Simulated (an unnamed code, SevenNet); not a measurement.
For ZnSnP₂ (I-42d, No. 122, 8 atoms in the cell; start mp-4175), the machine-learned potential SevenNet-0 (trained on PBE and PBE+U data) gives:

```
Item                   Result
-------------------  --------
lattice constant a    5.715 Å
lattice parameter c  11.414 Å
```

Question: What does r²SCAN+rVV10 in the unnamed code (plane waves, PAW) give for the same quantities?

Answer: 
- lattice constant a: 5.631 Å (falls by 1.5 %)
- lattice parameter c: 11.286 Å (shrinks by 1.1 %)

Changes are worked out from the printed values.

Unless a cell is named, each level is at its own relaxed cell (SevenNet-0 23.30, r²SCAN+rVV10 22.37 Å³/atom).

Caveats: the relaxation could not lower the start's symmetry, so the cell can be a saddle point above a distorted one (SevenNet-0). The unnamed code's density-functional and Hartree–Fock values are scalar-relativistic unless marked +SOC, with PAW data made under PBE.

A start named mp-… is a Materials Project structure, which need not be a measured phase.

The unnamed code is an electronic-structure program.
